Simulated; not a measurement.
For MgS (model structure, started from the litharge type, P4/nmm, No. 129, and relaxed to flat sheets, P4/mmm, No. 123; 4 atoms in the cell), PBEsol (PAW) gives:

```
Property                Value
---------------  ------------
cohesive energy  3.59 eV/atom
band gap              2.60 eV
```

**Question.** What does r²SCAN (plane waves, PAW) give for the same quantities?

**Answer.** 
- cohesive energy: 3.57 eV/atom (is nearly the same)
- band gap: 2.68 eV (grows by 0.08 eV)

Changes are worked out from the printed values.

Unless a cell is named, each level is at its own relaxed cell (PBEsol 40.46, r²SCAN 30.59 Å³/atom). The structure relaxed to flat square sheets of Mg and S, stacked with like atoms above each other, 6.67 Å apart under PBEsol and 5.03 Å under r²SCAN. The sheets hardly bind each other and no dispersion correction was added, so the volumes differ mostly by this spacing.

Density-functional gaps are differences of (generalised) Kohn–Sham levels.

Caveats: the program's density-functional and Hartree–Fock values are scalar-relativistic unless marked +SOC, with PAW data made under PBE.

A model structure was made by putting elements into a prototype or built by hand; it is no filed structure, need not be a known phase, and can be a saddle point held by its symmetry.
